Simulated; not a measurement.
The reference is ZnGeP₂ in the chalcopyrite structure (space group I-42d, No. 122; a = 5.500 Å, c = 10.844 Å).

Method: PBE, PAW, 420 eV (without spin-orbit coupling).

Carriers are added at fixed cell with a uniform background; the Fermi–Dirac width is that of 300 K.

One change was made to it. Results:

| quantity | base | after |
|---|---|---|
| gap between the host's bands | 1.14 eV | 1.07 eV |
| largest internal atomic displacement | – | 0.017 Å |
| Fermi level relative to the doped band's edge (positive inside the band; to 0.05 eV) | – | +0.40 eV |
| gap character | indirect, Γ → X | indirect, Γ → X |

Question: What was done to the base?
(A) electrons 3.0×10^21 cm⁻³
(B) electrons 7.0×10^21 cm⁻³
(C) electrons 1.0×10^22 cm⁻³

Answer: A, electrons 3.0×10^21 cm⁻³. For comparison, the gap between the host's bands in the other runs: electrons 1.0×10^22 cm⁻³ gives 0.88 eV; electrons 7.0×10^21 cm⁻³ gives 0.97 eV.

Carriers are added with a uniform compensating background; total energy and stress of such cells depend on the potential's zero and are not compared; many-body gap narrowing is missing at this level. Whether these cells are dynamically stable was not tested.
